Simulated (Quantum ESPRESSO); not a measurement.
Worked example: self-consistent single point of Mg2As (Immm, 6 atoms in the cell) in Quantum ESPRESSO

Method of the run: PBEsol, SSSP 1.1.2 efficiency (PBE) pseudopotentials (plane waves; Quantum ESPRESSO 7.5).

Input as run:

```fortran
&CONTROL
  calculation = 'scf'
  prefix = 'pwscf'
  outdir = './tmp'
  pseudo_dir = './'
  tprnfor = .true.
  tstress = .true.
/
&SYSTEM
  ibrav = 11
  celldm(1) = 7.40562881
  celldm(2) = 1.4628177877
  celldm(3) = 3.1058432362
  nat = 6
  ntyp = 2
  ecutwfc = 35
  ecutrho = 280
  occupations = 'smearing'
  smearing = 'methfessel-paxton'
  degauss = 0.019992
  input_dft = 'pbesol'
/
&ELECTRONS
  conv_thr = 1e-10
  mixing_beta = 0.3
/
ATOMIC_SPECIES
Mg    24.3050  Mg.pbe-n-kjpaw_psl.0.3.0.UPF
As    74.9216  As.pbe-n-rrkjus_psl.0.2.UPF
ATOMIC_POSITIONS {crystal}
Mg    0.80277000    0.00000000    0.80277000
Mg    0.19723000    0.00000000    0.19723000
Mg    0.50000000   -0.24496000    0.74496000
Mg   -0.50000000    0.24496000    0.25504000
As    0.14400000   -0.50000000    0.64400000
As   -0.14400000    0.50000000    0.35600000
K_POINTS {automatic}
5 5 5  0 0 0
```

Log, with long lists cut:

```
     file Mg.pbe-n-kjpaw_psl.0.3.0.UPF: wavefunction(s)  3S renormalized
     G-vector sticks info
     --------------------
     sticks:   dense  smooth     PW     G-vecs:    dense   smooth      PW
     Sum        2089    1039    321                72911    25823    4465

     bravais-lattice index     =           11
     lattice parameter (alat)  =       7.4056  a.u.
     unit-cell volume          =     922.6258 (a.u.)^3
     number of atoms/cell      =            6
     number of atomic types    =            2
     number of electrons       =        18.00
     number of Kohn-Sham states=           13
     kinetic-energy cutoff     =      35.0000  Ry
     charge density cutoff     =     280.0000  Ry
     scf convergence threshold =      1.0E-10
     mixing beta               =       0.3000
     number of iterations used =            8  plain     mixing
     Exchange-correlation= PBESOL
                           (   1   4  10   8   0   0   0)

     crystal axes: (cart. coord. in units of alat)
               a(1) = (   0.500000   0.731409   1.552922 )
               a(2) = (  -0.500000   0.731409   1.552922 )
               a(3) = (  -0.500000  -0.731409   1.552922 )

     reciprocal axes: (cart. coord. in units 2 pi/alat)
               b(1) = (  1.000000  0.000000  0.321974 )
               b(2) = ( -1.000000  0.683612  0.000000 )
               b(3) = (  0.000000 -0.683612  0.321974 )

     ./Mg.pbe-n-kjpaw_psl.0.3.0.UPF
     Pseudo is Projector augmented-wave + core cor, Zval =  2.0
     Shape of augmentation charge: PSQ
     Using radial grid of 1129 points,  4 beta functions with:
     Q(r) pseudized with 0 coefficients

     ./As.pbe-n-rrkjus_psl.0.2.UPF
     Pseudo is Ultrasoft + core correction, Zval =  5.0
     Using radial grid of 1209 points,  4 beta functions with:
     Q(r) pseudized with 0 coefficients

     atomic species   valence    mass     pseudopotential
     Mg                2.00    24.30500     Mg( 1.00)
     As                5.00    74.92160     As( 1.00)

      8 Sym. Ops., with inversion, found

   Cartesian axes

     site n.     atom                  positions (alat units)
         1        Mg     tau(   1) = (   0.0000000   0.0000000   2.4932778  )
         2        Mg     tau(   2) = (   0.0000000   0.0000000   0.6125655  )
         3        Mg     tau(   3) = (   0.0000000  -0.3583318   1.5529216  )
         4        Mg     tau(   4) = (  -0.5000000  -0.3730770   0.0000000  )
         5        As     tau(   5) = (   0.0000000  -0.7314089   0.4472414  )
         6        As     tau(   6) = (  -0.5000000   0.0000000   1.1056802  )

     number of k points=    27  Methfessel-Paxton smearing, width (Ry)=  0.0200
                       cart. coord. in units 2pi/alat
        k(    1) = (   0.0000000   0.0000000   0.0000000), wk =   0.0160000
        k(    2) = (   0.0000000  -0.1367224   0.0643948), wk =   0.0640000
        k(    3) = (   0.0000000  -0.2734449   0.1287895), wk =   0.0640000
   [... 24 lines left out ...]

     Dense  grid:    72911 G-vectors     FFT dimensions: (  72,  72,  72)

     Smooth grid:    25823 G-vectors     FFT dimensions: (  50,  50,  50)

     Initial potential from superposition of free atoms

     starting charge      17.9958, renormalised to      18.0000

     Self-consistent Calculation

     iteration #  1     ecut=    35.00 Ry     beta= 0.30
     Davidson diagonalization with overlap
     ethr =  1.00E-02,  avg # of iterations =  3.3

     total energy              =    -167.34519171 Ry
     estimated scf accuracy    <       0.28101175 Ry

     iteration #  2     ecut=    35.00 Ry     beta= 0.30
     Davidson diagonalization with overlap
     ethr =  1.56E-03,  avg # of iterations =  2.0

     total energy              =    -167.37986355 Ry
     estimated scf accuracy    <       0.02541790 Ry

     iteration #  3     ecut=    35.00 Ry     beta= 0.30
     Davidson diagonalization with overlap
     ethr =  1.41E-04,  avg # of iterations =  3.3

     total energy              =    -167.38070115 Ry
     estimated scf accuracy    <       0.00799300 Ry

   [... 9 blocks of this kind left out ...]

     iteration # 13     ecut=    35.00 Ry     beta= 0.30
     Davidson diagonalization with overlap
     ethr =  2.97E-12,  avg # of iterations =  4.0

     total energy              =    -167.38187237 Ry
     estimated scf accuracy    <          3.1E-10 Ry

     iteration # 14     ecut=    35.00 Ry     beta= 0.30
     Davidson diagonalization with overlap
     ethr =  1.72E-12,  avg # of iterations =  2.3

     End of self-consistent calculation

          k = 0.0000 0.0000 0.0000 (  3237 PWs)   bands (ev):

    -6.8240  -5.5521  -0.1786   1.0587   1.3367   1.5566   2.1078   3.8461
     3.9030   5.9135   6.3109   7.4315   8.4729

          k = 0.0000-0.1367 0.0644 (  3207 PWs)   bands (ev):

    -6.7318  -5.6469  -0.1862   0.0689   0.9499   2.7217   3.3325   3.7226
     4.0908   5.2003   6.3983   7.2628   7.9785

   [... 25 blocks of this kind left out ...]

     the Fermi energy is     4.4262 ev

!    total energy              =    -167.38187237 Ry
     estimated scf accuracy    <          9.2E-12 Ry
     smearing contrib. (-TS)   =       0.00037480 Ry
     internal energy E=F+TS    =    -167.38224717 Ry

     The total energy is F=E-TS. E is the sum of the following terms:
     one-electron contribution =       5.99551151 Ry
     hartree contribution      =       4.31414959 Ry
     xc contribution           =     -24.56222511 Ry
     ewald contribution        =     -31.41283522 Ry
     one-center paw contrib.   =    -121.71684794 Ry

     convergence has been achieved in  14 iterations

     Forces acting on atoms (cartesian axes, Ry/au):

     atom    1 type  1   force =     0.00000000   -0.00000000   -0.00610373
     atom    2 type  1   force =     0.00000000   -0.00000000    0.00610373
     atom    3 type  1   force =    -0.00000000    0.00079411   -0.00000000
     atom    4 type  1   force =    -0.00000000   -0.00079411   -0.00000000
     atom    5 type  2   force =     0.00000000    0.00000000    0.00017180
     atom    6 type  2   force =     0.00000000    0.00000000   -0.00017180

     Total force =     0.008708     Total SCF correction =     0.000000

          total   stress  (Ry/bohr**3)                   (kbar)     P=      -43.10
  -0.00029034   0.00000000  -0.00000000          -42.71        0.00       -0.00
   0.00000000  -0.00028516   0.00000000            0.00      -41.95        0.00
  -0.00000000   0.00000000  -0.00030353           -0.00        0.00      -44.65

   JOB DONE.
```

The run converged in 14 iterations.

The starting cell comes from a database of computed structures (which also holds hypothetical and non-ambient phases and stackings), without a prior relaxation at this level. Its lattice was rescaled by a random factor within 2.5 % of one. With a pressure of about -4 GPa the cell is away from its equilibrium volume at this level. The run gives no clean gap (levels at the Fermi energy touch, overlap or are partly filled at this smearing), which alone does not show that the compound is a metal.

Cost on one core of a shared machine: roughly 60 s.
